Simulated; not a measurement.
## Worked sum: surface energy of the ZrSiS(001) slab, the mean of its two faces

Consider the surface energy of the ZrSiS(001) slab, the mean of its two faces. Reaction: 4 ZrSiS (P4/nmm) → cell A.

A: a slab of ZrSiS (P4/nmm) cut along (001), 12 atoms, square cell of 3.55 Å (12.6 Å²), symmetry P4/nmm within 0.02 Å, 14.4 Å thick under 16 Å of vacuum, in-plane vectors held at the crystal's; planes from bottom to top: S | Zr | Si2 | Zr | S × 2 | Zr | Si2 | Zr | S; all atoms within 0.5 Å of the crystal's sites, in a cell too small to show a reconstruction; the host is a cell from a database of computed structures that this text hasn't matched to a measured one; spin state with PBE: run without spin.

Method: PAW, neutral cells at 0 K with nuclei at rest, on structures from PBE. The program runs with its PAW set soft_1. A dispersion term (D3(BJ), or D4 for r2SCAN) was computed beside these levels and is taken off wherever the name lacks it.

Total energies of the cells in eV, at zero smearing width. They compare only within one column; the weights balance every element.

```tsv
cell	atoms	weight	PBE
A: ZrSiS(001) slab	12	+1	-22901.30284
ZrSiS (P4/nmm)	6	−2	-11450.85445
```

PBE: (-22901.30284) − 2 × (-11450.85445) = 0.4061 eV; dividing by 2 × 12.621 Å² and converting at 16.022 J/m² per eV/Å² gives 0.26 J/m².
